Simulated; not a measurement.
System: interstitial H in silicon (charge state +1). These are PBE, PAW (plane waves to 420 eV) values and carry that method's errors.

Cell of 216 host sites held at the relaxed PBE lattice; the Γ point alone; Fermi-Dirac width 0.01 eV, spin-restricted; finite-size errors left in. No zero-point or tunnelling terms. The charge state is imposed; whether it is stable for some Fermi level was not computed. Sites that were not tried may lie lower. At one site or more, about 0.5 hole(s) lie at energies of the host's valence band, so they may not be on the defect. On the k-point mesh the defect's levels are only partly filled at one site or more.

Barriers: single points on a 2×2×2 k-point mesh shifted by half a step at the bands' geometries.

Relaxed starting cell (atoms counted from 1):

```yaml
crystal:
  lattice:
    - [16.41000, 0.00000, 0.00000]
    - [0.00000, 16.41000, 0.00000]
    - [0.00000, 0.00000, 16.41000]
  atoms:
    - { symbol: Si, position: [0.00017, 0.00012, 0.16670] }
    - { symbol: Si, position: [0.00004, 0.00029, 0.49988] }
    - { symbol: Si, position: [0.00021, 0.00028, 0.83328] }
    - { symbol: Si, position: [0.00029, 0.33334, 0.16681] }
    - { symbol: Si, position: [0.00017, 0.33347, 0.50002] }
    - { symbol: Si, position: [0.00081, 0.33282, 0.83361] }
    - { symbol: Si, position: [0.00079, 0.66653, 0.16732] }
    - { symbol: Si, position: [0.00021, 0.66689, 0.49990] }
    - { symbol: Si, position: [0.00058, 0.66669, 0.83348] }
    - { symbol: Si, position: [0.33334, 0.00029, 0.16657] }
    - { symbol: Si, position: [0.33323, 0.00041, 0.49975] }
    - { symbol: Si, position: [0.33223, 0.00141, 0.83349] }
    - { symbol: Si, position: [0.33350, 0.33346, 0.16669] }
    - { symbol: Si, position: [0.33336, 0.33360, 0.49989] }
    - { symbol: Si, position: [0.33337, 0.33343, 0.83327] }
    - { symbol: Si, position: [0.33336, 0.66689, 0.16675] }
    - { symbol: Si, position: [0.33216, 0.66662, 0.49869] }
    - { symbol: Si, position: [0.33262, 0.66689, 0.83327] }
    - { symbol: Si, position: [0.66675, 0.00027, 0.16674] }
    - { symbol: Si, position: [0.66699, 0.00146, 0.49871] }
    - { symbol: Si, position: [0.66675, 0.00105, 0.83328] }
    - { symbol: Si, position: [0.66710, 0.33283, 0.16732] }
    - { symbol: Si, position: [0.66675, 0.33343, 0.49990] }
    - { symbol: Si, position: [0.66695, 0.33307, 0.83348] }
    - { symbol: Si, position: [0.66695, 0.66668, 0.16713] }
    - { symbol: Si, position: [0.66674, 0.66690, 0.49918] }
    - { symbol: Si, position: [0.68146, 0.65219, 0.84803] }
    - { symbol: Si, position: [0.08356, 0.25008, 0.08339] }
    - { symbol: Si, position: [0.08343, 0.25020, 0.41661] }
    - { symbol: Si, position: [0.08366, 0.24998, 0.74992] }
    - { symbol: Si, position: [0.08379, 0.58336, 0.08361] }
    - { symbol: Si, position: [0.08354, 0.58346, 0.41670] }
    - { symbol: Si, position: [0.08359, 0.58338, 0.74995] }
    - { symbol: Si, position: [0.08346, 0.91692, 0.08330] }
    - { symbol: Si, position: [0.08324, 0.91699, 0.41647] }
    - { symbol: Si, position: [0.08349, 0.91701, 0.74999] }
    - { symbol: Si, position: [0.41671, 0.25018, 0.08330] }
    - { symbol: Si, position: [0.41664, 0.25040, 0.41647] }
    - { symbol: Si, position: [0.41664, 0.25016, 0.74998] }
    - { symbol: Si, position: [0.41655, 0.58339, 0.08344] }
    - { symbol: Si, position: [0.41680, 0.58349, 0.41655] }
    - { symbol: Si, position: [0.41606, 0.58346, 0.75059] }
    - { symbol: Si, position: [0.41680, 0.91684, 0.08343] }
    - { symbol: Si, position: [0.41635, 0.91729, 0.41603] }
    - { symbol: Si, position: [0.41453, 0.91912, 0.74883] }
    - { symbol: Si, position: [0.75028, 0.24985, 0.08361] }
    - { symbol: Si, position: [0.75017, 0.25010, 0.41670] }
    - { symbol: Si, position: [0.75027, 0.25006, 0.74996] }
    - { symbol: Si, position: [0.75050, 0.58312, 0.08437] }
    - { symbol: Si, position: [0.75028, 0.58336, 0.41637] }
    - { symbol: Si, position: [0.75404, 0.57965, 0.74844] }
    - { symbol: Si, position: [0.75026, 0.91709, 0.08344] }
    - { symbol: Si, position: [0.75014, 0.91684, 0.41655] }
    - { symbol: Si, position: [0.75020, 0.91762, 0.75061] }
    - { symbol: Si, position: [0.00031, 0.16663, 0.00013] }
    - { symbol: Si, position: [0.00016, 0.16681, 0.33335] }
    - { symbol: Si, position: [0.00007, 0.16694, 0.66660] }
    - { symbol: Si, position: [0.00073, 0.49974, 0.00042] }
    - { symbol: Si, position: [0.00030, 0.50002, 0.33353] }
    - { symbol: Si, position: [0.00025, 0.50018, 0.66661] }
    - { symbol: Si, position: [0.00024, 0.83353, 0.99999] }
    - { symbol: Si, position: [0.00007, 0.83355, 0.33324] }
    - { symbol: Si, position: [0.00044, 0.83369, 0.66649] }
    - { symbol: Si, position: [0.33346, 0.16684, 0.00005] }
    - { symbol: Si, position: [0.33338, 0.16694, 0.33323] }
    - { symbol: Si, position: [0.33317, 0.16718, 0.66651] }
    - { symbol: Si, position: [0.33335, 0.50017, 0.99999] }
    - { symbol: Si, position: [0.33347, 0.50010, 0.33334] }
    - { symbol: Si, position: [0.33337, 0.49997, 0.66656] }
    - { symbol: Si, position: [0.33337, 0.83362, 0.00021] }
    - { symbol: Si, position: [0.33316, 0.83366, 0.33299] }
    - { symbol: Si, position: [0.33241, 0.83387, 0.66625] }
    - { symbol: Si, position: [0.66680, 0.16688, 0.00015] }
    - { symbol: Si, position: [0.66686, 0.16702, 0.33314] }
    - { symbol: Si, position: [0.66683, 0.16700, 0.66652] }
    - { symbol: Si, position: [0.66784, 0.49786, 0.00233] }
    - { symbol: Si, position: [0.66680, 0.50003, 0.33330] }
    - { symbol: Si, position: [0.66624, 0.49946, 0.66663] }
    - { symbol: Si, position: [0.66621, 0.83357, 0.00079] }
    - { symbol: Si, position: [0.66682, 0.83365, 0.33319] }
    - { symbol: Si, position: [0.66838, 0.83747, 0.66279] }
    - { symbol: Si, position: [0.08343, 0.08354, 0.24996] }
    - { symbol: Si, position: [0.08324, 0.08370, 0.58317] }
    - { symbol: Si, position: [0.08356, 0.08346, 0.91671] }
    - { symbol: Si, position: [0.08355, 0.41676, 0.25008] }
    - { symbol: Si, position: [0.08346, 0.41685, 0.58323] }
    - { symbol: Si, position: [0.08379, 0.41655, 0.91679] }
    - { symbol: Si, position: [0.08362, 0.75024, 0.25015] }
    - { symbol: Si, position: [0.08348, 0.75019, 0.58316] }
    - { symbol: Si, position: [0.08360, 0.75022, 0.91679] }
    - { symbol: Si, position: [0.41664, 0.08370, 0.24977] }
    - { symbol: Si, position: [0.41633, 0.08415, 0.58285] }
    - { symbol: Si, position: [0.41679, 0.08363, 0.91665] }
    - { symbol: Si, position: [0.41671, 0.41684, 0.25000] }
    - { symbol: Si, position: [0.41680, 0.41675, 0.58334] }
    - { symbol: Si, position: [0.41655, 0.41676, 0.91674] }
    - { symbol: Si, position: [0.41663, 0.75018, 0.25002] }
    - { symbol: Si, position: [0.41445, 0.75123, 0.58097] }
    - { symbol: Si, position: [0.41605, 0.74958, 0.91671] }
    - { symbol: Si, position: [0.75018, 0.08346, 0.25008] }
    - { symbol: Si, position: [0.75014, 0.08365, 0.58331] }
    - { symbol: Si, position: [0.75031, 0.08384, 0.91684] }
    - { symbol: Si, position: [0.75026, 0.41655, 0.25032] }
    - { symbol: Si, position: [0.75020, 0.41678, 0.58310] }
    - { symbol: Si, position: [0.75051, 0.41585, 0.91702] }
    - { symbol: Si, position: [0.75026, 0.75022, 0.25013] }
    - { symbol: Si, position: [0.75016, 0.74962, 0.58260] }
    - { symbol: Si, position: [0.75400, 0.75179, 0.92056] }
    - { symbol: Si, position: [0.16681, 0.00016, 0.00004] }
    - { symbol: Si, position: [0.16670, 0.00025, 0.33323] }
    - { symbol: Si, position: [0.16646, 0.00047, 0.66650] }
    - { symbol: Si, position: [0.16700, 0.33333, 0.00013] }
    - { symbol: Si, position: [0.16682, 0.33347, 0.33335] }
    - { symbol: Si, position: [0.16671, 0.33357, 0.66661] }
    - { symbol: Si, position: [0.16676, 0.66684, 0.00015] }
    - { symbol: Si, position: [0.16660, 0.66678, 0.33313] }
    - { symbol: Si, position: [0.16665, 0.66682, 0.66652] }
    - { symbol: Si, position: [0.50000, 0.00028, 0.00021] }
    - { symbol: Si, position: [0.49998, 0.00048, 0.33298] }
    - { symbol: Si, position: [0.49975, 0.00126, 0.66625] }
    - { symbol: Si, position: [0.50009, 0.33341, 0.99998] }
    - { symbol: Si, position: [0.50009, 0.33357, 0.33324] }
    - { symbol: Si, position: [0.49997, 0.33322, 0.66651] }
    - { symbol: Si, position: [0.50006, 0.66743, 0.00079] }
    - { symbol: Si, position: [0.49999, 0.66682, 0.33319] }
    - { symbol: Si, position: [0.49619, 0.66528, 0.66276] }
    - { symbol: Si, position: [0.83347, 0.00030, 0.00000] }
    - { symbol: Si, position: [0.83353, 0.00016, 0.33334] }
    - { symbol: Si, position: [0.83368, 0.00029, 0.66653] }
    - { symbol: Si, position: [0.83388, 0.33291, 0.00041] }
    - { symbol: Si, position: [0.83361, 0.33333, 0.33353] }
    - { symbol: Si, position: [0.83345, 0.33341, 0.66662] }
    - { symbol: Si, position: [0.83576, 0.66574, 0.00230] }
    - { symbol: Si, position: [0.83361, 0.66683, 0.33330] }
    - { symbol: Si, position: [0.83421, 0.66743, 0.66661] }
    - { symbol: Si, position: [0.25009, 0.25020, 0.24996] }
    - { symbol: Si, position: [0.24994, 0.25040, 0.58317] }
    - { symbol: Si, position: [0.25018, 0.25009, 0.91670] }
    - { symbol: Si, position: [0.25017, 0.58345, 0.25008] }
    - { symbol: Si, position: [0.25000, 0.58349, 0.58332] }
    - { symbol: Si, position: [0.24982, 0.58335, 0.91683] }
    - { symbol: Si, position: [0.24994, 0.91700, 0.24976] }
    - { symbol: Si, position: [0.24951, 0.91730, 0.58287] }
    - { symbol: Si, position: [0.25003, 0.91684, 0.91665] }
    - { symbol: Si, position: [0.58339, 0.25000, 0.25016] }
    - { symbol: Si, position: [0.58345, 0.25016, 0.58317] }
    - { symbol: Si, position: [0.58343, 0.25006, 0.91679] }
    - { symbol: Si, position: [0.58342, 0.58338, 0.25014] }
    - { symbol: Si, position: [0.58403, 0.58348, 0.58261] }
    - { symbol: Si, position: [0.58187, 0.57966, 0.92059] }
    - { symbol: Si, position: [0.58346, 0.91701, 0.25002] }
    - { symbol: Si, position: [0.58235, 0.91918, 0.58100] }
    - { symbol: Si, position: [0.58409, 0.91762, 0.91673] }
    - { symbol: Si, position: [0.91687, 0.25009, 0.25008] }
    - { symbol: Si, position: [0.91678, 0.25020, 0.58324] }
    - { symbol: Si, position: [0.91709, 0.24986, 0.91680] }
    - { symbol: Si, position: [0.91708, 0.58337, 0.25032] }
    - { symbol: Si, position: [0.91688, 0.58342, 0.58310] }
    - { symbol: Si, position: [0.91782, 0.58312, 0.91701] }
    - { symbol: Si, position: [0.91679, 0.91692, 0.24999] }
    - { symbol: Si, position: [0.91690, 0.91685, 0.58333] }
    - { symbol: Si, position: [0.91690, 0.91709, 0.91677] }
    - { symbol: Si, position: [0.16682, 0.16681, 0.16668] }
    - { symbol: Si, position: [0.16670, 0.16694, 0.49991] }
    - { symbol: Si, position: [0.16664, 0.16700, 0.83338] }
    - { symbol: Si, position: [0.16700, 0.50002, 0.16684] }
    - { symbol: Si, position: [0.16680, 0.50010, 0.49999] }
    - { symbol: Si, position: [0.16676, 0.50003, 0.83333] }
    - { symbol: Si, position: [0.16670, 0.83355, 0.16660] }
    - { symbol: Si, position: [0.16646, 0.83365, 0.49969] }
    - { symbol: Si, position: [0.16666, 0.83365, 0.83336] }
    - { symbol: Si, position: [0.50008, 0.16694, 0.16660] }
    - { symbol: Si, position: [0.49999, 0.16719, 0.49969] }
    - { symbol: Si, position: [0.50000, 0.16699, 0.83336] }
    - { symbol: Si, position: [0.50010, 0.50017, 0.16679] }
    - { symbol: Si, position: [0.50004, 0.49997, 0.49992] }
    - { symbol: Si, position: [0.50009, 0.49944, 0.83278] }
    - { symbol: Si, position: [0.49995, 0.83369, 0.16698] }
    - { symbol: Si, position: [0.49973, 0.83389, 0.49895] }
    - { symbol: Si, position: [0.49628, 0.83741, 0.83493] }
    - { symbol: Si, position: [0.83361, 0.16663, 0.16684] }
    - { symbol: Si, position: [0.83353, 0.16685, 0.49998] }
    - { symbol: Si, position: [0.83362, 0.16688, 0.83332] }
    - { symbol: Si, position: [0.83390, 0.49972, 0.16727] }
    - { symbol: Si, position: [0.83346, 0.50018, 0.49988] }
    - { symbol: Si, position: [0.83582, 0.49783, 0.83432] }
    - { symbol: Si, position: [0.83347, 0.83352, 0.16677] }
    - { symbol: Si, position: [0.83368, 0.83361, 0.49991] }
    - { symbol: Si, position: [0.83423, 0.83356, 0.83275] }
    - { symbol: Si, position: [0.25009, 0.08355, 0.08327] }
    - { symbol: Si, position: [0.24995, 0.08369, 0.41648] }
    - { symbol: Si, position: [0.24947, 0.08416, 0.74968] }
    - { symbol: Si, position: [0.25020, 0.41672, 0.08343] }
    - { symbol: Si, position: [0.25009, 0.41688, 0.41662] }
    - { symbol: Si, position: [0.25005, 0.41677, 0.75003] }
    - { symbol: Si, position: [0.25005, 0.75014, 0.08341] }
    - { symbol: Si, position: [0.24944, 0.75048, 0.41596] }
    - { symbol: Si, position: [0.24967, 0.75034, 0.74983] }
    - { symbol: Si, position: [0.58350, 0.08359, 0.08341] }
    - { symbol: Si, position: [0.58315, 0.08419, 0.41597] }
    - { symbol: Si, position: [0.58330, 0.08399, 0.74983] }
    - { symbol: Si, position: [0.58323, 0.41556, 0.08461] }
    - { symbol: Si, position: [0.58350, 0.41677, 0.41659] }
    - { symbol: Si, position: [0.58351, 0.41604, 0.75004] }
    - { symbol: Si, position: [0.58350, 0.75013, 0.08418] }
    - { symbol: Si, position: [0.58330, 0.75034, 0.41620] }
    - { symbol: Si, position: [0.56878, 0.76488, 0.73531] }
    - { symbol: Si, position: [0.91692, 0.08343, 0.08344] }
    - { symbol: Si, position: [0.91675, 0.08355, 0.41661] }
    - { symbol: Si, position: [0.91688, 0.08360, 0.75003] }
    - { symbol: Si, position: [0.91702, 0.41661, 0.08354] }
    - { symbol: Si, position: [0.91690, 0.41674, 0.41673] }
    - { symbol: Si, position: [0.91810, 0.41554, 0.74975] }
    - { symbol: Si, position: [0.91806, 0.75037, 0.08458] }
    - { symbol: Si, position: [0.91687, 0.75013, 0.41658] }
    - { symbol: Si, position: [0.91763, 0.75014, 0.75003] }
    - { symbol: H, position: [0.62518, 0.70836, 0.79139] }
```
Cell charge +1.

End state 1 differs by these moves (Å; atoms that move under 0.08 Å are left out):

```tsv
atom	element	Δx	Δy	Δz
27	Si	-0.48	0.48	0.00
51	Si	0.18	-0.18	-0.22
78	Si	-0.02	-0.05	-0.06
81	Si	-0.02	-0.05	0.06
126	Si	0.05	0.02	0.06
135	Si	0.05	0.02	-0.06
207	Si	0.18	-0.18	0.22
217	H	1.36	-1.36	0.00
```

Question: Predict the forward and backward barriers to end state 1 from PBE, PAW.

Answer: forward 0.44 eV, backward 0.44 eV; at the saddle point atom 217 has neighbours Si at 1.58, 2 Si at 2.00 Å. The saddle point's order was not checked, and it lies on a symmetry element of the cell, where a band can be held.
